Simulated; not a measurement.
Given:

```
SiC
1.0
    3.13598     0.00000     0.00000
    0.00000     3.13598     0.00000
    1.56799    -1.56799     2.17127
C Si
1 1
Direct
  0.25000   0.25000   0.50000
  0.00000   0.00000   0.00000
```

No spin polarisation.

Method: plane-wave PAW DFT at the PBE level (unnamed code 420 eV), without spin-orbit coupling. Γ-centred 13×13×13 mesh, Fermi–Dirac width 0.05 eV.

Problem. What is the computed valence-band top at Γ (three highest levels, from the VBM)?

Solution. 0.00, -0.14, -0.14 eV.

Problem. Predict the hole mass.

Solution. 0.36 mₑ out of plane, 0.58 mₑ in plane (at Γ).

The levels and masses belong to the bands next to the band gap. The cells carry an imposed strain or load. Effective masses come from finite differences of ±0.01 Å⁻¹. Whether these cells are dynamically stable was not tested. The cell was made from SiC in the zinc blende structure (space group F-43m, No. 216) by this change: biaxial strain +1.26 %, plane normal [001], relaxed out of plane.
